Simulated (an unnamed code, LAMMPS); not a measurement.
# Ge well of 12 atomic layers along [001] in random Si0.2Ge0.8, interfaces one step of a layer

Cell 17.11 × 17.11 × 51.69 Å, Si78Ge570, 648 atoms. Prepared with LAMMPS with Tersoff's 1989 multicomponent potential (SiCGe.tersoff): minimisation. The atoms were then relaxed further in the same fixed cell, until the PBE forces were small; the bonds and angles below are those of this final structure.

Level of theory: PBE, support functions at accuracy medium on the grid of 370 eV (norm-conserving potentials; the unnamed code).

Basis: localised support functions (accuracy medium) on a full density matrix. k-points: zone centre alone; occupations: Fermi-Dirac, 0.010 eV; spin polarisation not allowed. No spin-orbit coupling.

electronic character of the cell: no gap resolved at this smearing
coordination (neighbours within 2.973 Å): 100.0 % 4-fold
Ge-Ge bonds, mean ± spread: 2.487 ± 0.005 Å
Ge-Si bonds, mean ± spread: 2.440 ± 0.007 Å
Si-Si bonds, mean ± spread: 2.392 ± 0.005 Å
bond angles, mean ± spread: 109.5° ± 0.9°
pressure: 0.30 GPa
cost of the final run: very roughly 70 core-minutes, 17 SCF iterations, 13 GiB
